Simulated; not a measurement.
Symmetric slabs, relaxed from ideal cuts in 1x1 cells, of group IV semiconductors: ionisation potential (eV) by functional, in the program (plane waves, PAW). All structures are PBE's; the other columns are single points with references at the same level. The ionisation potential is the vacuum level less the bulk valence edge, lined up by the potential in the slab's middle, so filled surface states above that edge don't count. No starting moments were set on the dangling bonds. No spin-orbit coupling, Hubbard U or dispersion.

```tsv
system	PBE	LDA	PBEsol	RPBE	r2SCAN
silicon (221), ideal cut with outer spacing 0.46 Å	4.88	5.00	4.87	4.84	5.11
6H silicon carbide (10-10) (cut with 2 C + 2 Si on top), ideal cut with outer spacing 0.89 Å	5.91	6.13	5.94	?	6.14
silicon (110), ideal cut with outer spacing 1.93 Å	4.99	5.14	4.99	4.93	5.17
diamond (311), ideal cut with outer spacing 0.27 Å	6.98	7.24	6.99	6.86	7.18
diamond (221), ideal cut with outer spacing 0.30 Å	5.96	6.25	5.99	5.83	6.11
silicon (320), ideal cut with outer spacing 0.38 Å	4.80	?	?	?	5.00
silicon (311), ideal cut with outer spacing 0.41 Å	5.00	5.12	4.99	?	5.21
silicon (331), ideal cut with outer spacing 0.31 Å	4.80	4.94	4.80	4.75	4.98
diamond (111), ideal cut with outer spacing 0.52 Å	6.81	7.10	6.82	6.68	7.02
diamond (320), ideal cut with outer spacing 0.25 Å	6.20	6.48	6.22	6.08	6.36
```

Problem. Fill in the missing entries.

Solution. 
- 6H silicon carbide (10-10) (cut with 2 C + 2 Si on top), ideal cut with outer spacing 0.89 Å, RPBE: 5.82
- silicon (320), ideal cut with outer spacing 0.38 Å, LDA: 4.92
- silicon (320), ideal cut with outer spacing 0.38 Å, PBEsol: 4.79
- silicon (320), ideal cut with outer spacing 0.38 Å, RPBE: 4.76
- silicon (311), ideal cut with outer spacing 0.41 Å, RPBE: 4.96

The rows are a random draw from the class, without slabs that broke up, higher cuts of a face and adsorbates that left their site. Mean shift from PBE over these rows: LDA 0.20 eV (from 0.12 to 0.30, 10 rows); PBEsol 0.01 eV (from -0.01 to 0.03, 10 rows); RPBE -0.08 eV (from -0.13 to -0.04, 10 rows); r2SCAN 0.19 eV (from 0.15 to 0.23, 10 rows).

The program is a code for electronic structure.
